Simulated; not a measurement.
Registries of TiS2 on TiSe2 (TiSe2 octahedral (1T); TiS2 octahedral (1T); layers strained to one cell); energies are over the lowest registry tried, which need not be among these:

A. antiparallel, no shift; facing S atop Se
B. parallel, no shift; facing atoms over hollows or bridges
C. antiparallel, shifted by (1/3,2/3); facing atoms over hollows or bridges
D. parallel, shifted by (2/3,1/3); facing S atop Se

Level of theory: PBE+D3(BJ) (plane waves to 420 eV, PAW). No spin–orbit coupling; the runs are not spin-polarised. A dipole correction is on.

Q: Order them by energy over the lowest registry, lowest first.

A: B (0.0 meV/Å²), C (3.3 meV/Å²), A (10.2 meV/Å²), D (10.4 meV/Å²)
